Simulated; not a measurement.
## YN (rock salt, Fm-3m, No. 225): properties by level of theory

```
level (code)         lattice constant a (Å)  band gap (eV)
-------------------  ----------------------  -------------
LDA                          4.820           0.02
PBE                          4.906           0.21
PBEsol                       4.856           0.07
PBE-D3(BJ)                   4.869           0.17
r²SCAN                       4.896           0.58
```

Computed values are for a static lattice. Levels without +SOC have no spin–orbit coupling; where heavier elements are present it shifts gaps, mostly down, and can invert bands.  Each level is taken at its own relaxed cell. Cutoffs differ between the levels. The program's density-functional and Hartree–Fock values are scalar-relativistic unless marked +SOC, with PAW data made under PBE.

The program's density-functional and Hartree–Fock values are scalar-relativistic unless marked +SOC, with PAW data made under PBE.

The starting cell was made by putting Y and N on the sites of the HgO type; on relaxation it went over to rock salt, the known structure of YN.

The program is a code for electronic structure.
